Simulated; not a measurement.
Structure of amorphous Hf18O38Sn (periodic cell):

```yaml
crystal:
  lattice:
    - [9.06532, -0.44156, -0.34330]
    - [-0.44156, 8.74147, 0.61539]
    - [-0.34330, 0.61539, 9.41440]
  atoms:
    - { symbol: Hf, position: [0.39438, 0.99809, 0.33206] }
    - { symbol: Hf, position: [0.37654, 0.29063, 0.53315] }
    - { symbol: Hf, position: [0.37316, 0.68186, 0.90512] }
    - { symbol: Hf, position: [0.05934, 0.73413, 0.12316] }
    - { symbol: Hf, position: [0.53754, 0.65483, 0.54981] }
    - { symbol: Hf, position: [0.83951, 0.27646, 0.23066] }
    - { symbol: Hf, position: [0.91704, 0.13028, 0.88376] }
    - { symbol: Hf, position: [0.74334, 0.58913, 0.01928] }
    - { symbol: Hf, position: [0.04102, 0.11099, 0.48814] }
    - { symbol: Hf, position: [0.84549, 0.77836, 0.39911] }
    - { symbol: Hf, position: [0.27517, 0.05209, 0.99545] }
    - { symbol: Hf, position: [0.55749, 0.30392, 0.89376] }
    - { symbol: Hf, position: [0.19280, 0.38464, 0.77172] }
    - { symbol: Hf, position: [0.80262, 0.39156, 0.60836] }
    - { symbol: Hf, position: [0.66574, 0.93314, 0.08637] }
    - { symbol: Hf, position: [0.04488, 0.82734, 0.78249] }
    - { symbol: Hf, position: [0.24300, 0.36771, 0.16471] }
    - { symbol: Hf, position: [0.16963, 0.66958, 0.52453] }
    - { symbol: O, position: [0.58330, 0.42118, 0.57183] }
    - { symbol: O, position: [0.59245, 0.98765, 0.26304] }
    - { symbol: O, position: [0.70374, 0.20181, 0.76381] }
    - { symbol: O, position: [0.50605, 0.06063, 0.96862] }
    - { symbol: O, position: [0.75416, 0.92915, 0.87612] }
    - { symbol: O, position: [0.55725, 0.71739, 0.03413] }
    - { symbol: O, position: [0.13833, 0.23361, 0.95979] }
    - { symbol: O, position: [0.06176, 0.26827, 0.25800] }
    - { symbol: O, position: [0.37738, 0.44608, 0.92800] }
    - { symbol: O, position: [0.96119, 0.34795, 0.77180] }
    - { symbol: O, position: [0.33670, 0.51802, 0.60665] }
    - { symbol: O, position: [0.93684, 0.67577, 0.92489] }
    - { symbol: O, position: [0.08221, 0.86427, 0.56227] }
    - { symbol: O, position: [0.72146, 0.82689, 0.57863] }
    - { symbol: O, position: [0.35570, 0.41405, 0.33804] }
    - { symbol: O, position: [0.89302, 0.01209, 0.35298] }
    - { symbol: O, position: [0.81765, 0.13394, 0.06845] }
    - { symbol: O, position: [0.25692, 0.89127, 0.17064] }
    - { symbol: O, position: [0.65225, 0.36422, 0.09070] }
    - { symbol: O, position: [0.83121, 0.78464, 0.15955] }
    - { symbol: O, position: [0.25873, 0.87474, 0.86099] }
    - { symbol: O, position: [0.04638, 0.94603, 0.97378] }
    - { symbol: O, position: [0.67810, 0.50552, 0.82861] }
    - { symbol: O, position: [0.16555, 0.62477, 0.75524] }
    - { symbol: O, position: [0.91923, 0.59374, 0.55514] }
    - { symbol: O, position: [0.05567, 0.70498, 0.33592] }
    - { symbol: O, position: [0.21441, 0.59548, 0.07365] }
    - { symbol: O, position: [0.35729, 0.17912, 0.15970] }
    - { symbol: O, position: [0.64968, 0.66328, 0.37524] }
    - { symbol: O, position: [0.25272, 0.10630, 0.43922] }
    - { symbol: O, position: [0.51384, 0.09509, 0.52836] }
    - { symbol: O, position: [0.14723, 0.30688, 0.57384] }
    - { symbol: O, position: [0.36263, 0.23186, 0.76856] }
    - { symbol: O, position: [0.97471, 0.04565, 0.69971] }
    - { symbol: O, position: [0.36481, 0.78126, 0.44675] }
    - { symbol: O, position: [0.48805, 0.77486, 0.72978] }
    - { symbol: O, position: [0.90428, 0.50053, 0.16390] }
    - { symbol: O, position: [0.84509, 0.27335, 0.45216] }
    - { symbol: Sn, position: [0.62981, 0.97531, 0.68977] }
```

Methods: PBE, scalar-relativistic without spin-orbit coupling; r2SCAN, scalar-relativistic without spin-orbit coupling; HSE06, scalar-relativistic without spin-orbit coupling. Neutral PBE cell, which sets geometry, pressure and energy: sampling: a 2×2×2 Γ-centred mesh; Fermi-Dirac width 0.02 eV; no spin polarisation. Exact exchange is cut at the faces of this 9 Å cell, which leaves hybrid gaps a finite-size error.

Preparation: random packing, a CHGNet melt and quench, and a DFT relaxation. O atoms were pushed apart during the dynamics, to hinder bonds among them. The hot cell started wider than the set density and was brought back towards it in steps. It is the lowest in DFT energy of 2 quenches. It is a model cell: composition and starting density were chosen by hand, and all elements were melted together. No dispersion term was used. The quench was far faster than any real one, so the model tends to hold more defects than a real film. One small periodic cell is one sample of the glass; other quenches scatter about these values. The volume was held where the preparation left it and the shape relaxed.

Task: Give the pressure, the energy against reference phases and the spacing of the highest filled and lowest empty levels.

Result: 
```json
{
  "Pressure on a 2×2×2 Γ-centred mesh": "0.21 GPa",
  "Largest force and stress component on that mesh (the relaxation ran on the zone centre alone)": "0.09 eV/Å and 0.2 GPa",
  "Energy relative to HfO2 (P2_1/c) + rutile SnO2 (lowest mix at this level among the phases computed, not always the ambient ones)": "0.175 eV/atom",
  "Level gap on a 2×2×2 Γ-centred mesh (PBE)": "3.15 eV",
  "Level gap at the zone centre (PBE)": "3.17 eV",
  "Level gap at the zone centre (r2SCAN)": "3.67 eV",
  "Level gap at the zone centre (HSE06)": "4.72 eV",
  "Distance between the nearest levels spread over more than a fifth of the atoms or a third of the atoms of their main element (six at least) (PBE, zone centre)": "3.38 eV"
}
```

Task: At PBE and the zone centre, how localised are the states just below and above the Fermi level (participation number: the atoms over which a state spreads)?

Result: The highest filled state is spread over 4.8 atoms' worth, largest on O47, with weights by element (charge in smoothed Voronoi cells) O 0.95, Hf 0.05, Sn 0.00. The lowest empty state is spread over 9.2 atoms' worth, largest on Sn57, with weights by element (charge in smoothed Voronoi cells) O 0.57, Sn 0.27, Hf 0.17.

At PBE the levels at the filled edge of the gap are localised (band-tail or defect states).

Neighbours within Hf-Hf 3.34 Å, Hf-O 2.82 Å, Hf-Sn 3.20 Å, O-O 1.58 Å, O-Sn 2.46 Å, Sn-Sn 3.06 Å count as bonded. Two cations that share two anions don't count as bonded, nor two that share one unless they lie closer than Hf-Hf 3.25 Å, Hf-Sn 3.11 Å, Sn-Sn 2.97 Å.

Added carriers, by PBE, scalar-relativistic without spin-orbit coupling on the zone centre alone. Charged cells keep the cell fixed and stand in a uniform background, with no image correction, at a width of 0.01 eV; where the count is odd the moment is locked at 1 μB, unless the neutral cell bore moments. Each starts from the undistorted neutral geometry alone. PBE's self-interaction favours spread-out carriers, so it can miss traps that a hybrid finds.

Task: What happens at PBE when the cell takes an extra electron and the atoms relax?

Result: Relaxation lowers the charged cell by 0.72 eV. The largest moves are O49 0.28 Å, O21 0.23 Å, O54 0.14 Å, O41 0.13 Å. The level that holds the added charge spreads over 6.4 atoms' worth, most on Sn57 (weight 0.33): a partly localised carrier. Bonds broken: O21-Sn57. Made neutral again at that geometry, the cell lies +0.91 eV from the neutral start.

Task: What happens at PBE when the cell takes a hole and the atoms relax?

Result: Relaxation lowers the charged cell by 0.28 eV. The largest moves are O41 0.34 Å, Hf5 0.31 Å, O20 0.28 Å, O19 0.21 Å. The level that was emptied spreads over 2.7 atoms' worth, most on O47 (weight 0.58): a localised (trapped) carrier, which neighbours of that atom can share. Bonds broken: Hf14-O41. Bonds formed: Hf5-O41. Made neutral again at that geometry, the cell lies +0.82 eV from the neutral start.
